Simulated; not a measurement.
Symmetric slabs, relaxed from ideal cuts in 1x1 cells, of elemental solids: work function (eV) by functional, in the program (plane waves, PAW). All structures are PBE's; the other columns are single points with references at the same level. No spin-orbit coupling, Hubbard U or dispersion. The rows are a random draw from the class, without slabs that broke up, higher cuts of a face and adsorbates that left their site. The Zn (10-10) slab lost its hcp stacking as it relaxed: its outer atomic layers merged in pairs into flat ones, so its work functions are those of this rebuilt thin slab, not of the hcp face.

```
system                                               PBE (eV)  r2SCAN (eV)
---------------------------------------------------  --------  -----------
hcp Ti (11-21), ideal cut with outer spacing 0.70 Å      3.48         3.46
hcp Mg (11-21), ideal cut with outer spacing 0.76 Å      3.51         3.57
hcp Zn (10-10), ideal cut with outer spacing 0.76 Å      4.21            ?
bcc Mo (332), ideal cut with outer spacing 0.67 Å        3.95         3.95
bcc W (322), ideal cut with outer spacing 0.39 Å         4.17         4.19
fcc Cu (331), ideal cut with outer spacing 0.83 Å        4.47         4.46
hcp Hf (0001), ideal cut with outer spacing 2.53 Å       4.35         4.47
hcp Zn (0001), ideal cut with outer spacing 2.54 Å       3.98         4.05
```

Task: Fit a straight line y = a·x + b by least squares to the 7 complete rows (x: PBE (eV); y: r2SCAN (eV)).

Result: the means are x̄ = 3.9871 and ȳ = 4.0214; Σ(x − x̄)² = 0.88454 and Σ(x − x̄)(y − ȳ) = 0.90793, so a = 1.026 and b = ȳ − a·x̄ = -0.071. The largest residual is 0.076.

Task: What does the line predict for the withheld row, hcp Zn (10-10), ideal cut with outer spacing 0.76 Å, and what did the calculation give?

Result: the line gives 4.25; the calculation gave 4.32, a miss of 0.07, of the size of the fitted rows' scatter and rounding.

The program is a first-principles code.
